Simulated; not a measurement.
Surface energy of the (211) surface of diamond in its 1x1 cell, relaxed from an ideal cut (the real face may reconstruct), outermost plane spacing 0.73 Å in the ideal cut, from a spin-polarised start, worked from total energies, which count from the potentials' own zero.

Level of theory: PBE (plane waves to 420 eV, PAW).

Model: 32-atom slab, 10.9 Å thick at the start, 10x4x1 mesh, Fermi-Dirac 0.025 eV, dipole correction, all atoms relaxed; start symmetry kept, larger cells not searched; spin-polarised from one start with parallel moments (other orders not tried), ending with about 2.0 μB a cell; orders that need a larger cell were not tried, no spin-orbit, no U.

```csv
quantity,value
"slab, C32",-8014.5947 eV
"bulk cell, C2, on the slab's in-plane mesh",-501.6157 eV
area of one face,15.623 Å²
```

Task: What surface energy follows, as the mean over the slab's two faces?

Result: the slab holds N = 16 bulk cells, so E(slab) − N·E(bulk) = 11.257 eV. Divided by 2A = 31.25 Å² this is 360.3 meV/Å², and with 1 eV/Å² = 16.02 J/m², γ = 5.77 J/m².
